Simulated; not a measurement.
# SiC, response to strain

The reference is SiC in the zinc blende structure (space group F-43m, No. 216).

```
CELL_PARAMETERS angstrom
      0.00000     2.18986     2.18986
      2.18986     0.00000     2.18986
      2.18986     2.18986     0.00000
ATOMIC_POSITIONS crystal
  C  0.75000 0.75000 0.75000
  Si 0.00000 0.00000 0.00000
```

Cartesian axes are those of the cell as printed.

Strains are applied to the cell and any free atomic positions relax; under stress the whole cell relaxes.

Method: Kohn–Sham DFT with the PBE functional, run with PAW and 420 eV plane waves, no spin-orbit coupling, earlier PAW set.

Candidates:
(a) strain tensor (xx, yy, zz, yz, xz, xy) = (+0.65, +0.45, +0.85, +0.72, −0.29, +0.09) %
(b) tensor shear ε_yz = +3.56 %
(c) uniaxial stress, 2 GPa tension along x

Notes on the quantities. energy relative to the base: free energy F.

### Question
Order them by energy relative to the base, highest first.

### Answer
(b) tensor shear ε_yz = +3.56 % (+40 meV/atom), (a) strain tensor (xx, yy, zz, yz, xz, xy) = (+0.65, +0.45, +0.85, +0.72, −0.29, +0.09) % (+4.5 meV/atom), (c) uniaxial stress, 2 GPa tension along x (+0.4 meV/atom)

Beyond what the load breaks, stability against distortions was not tested.
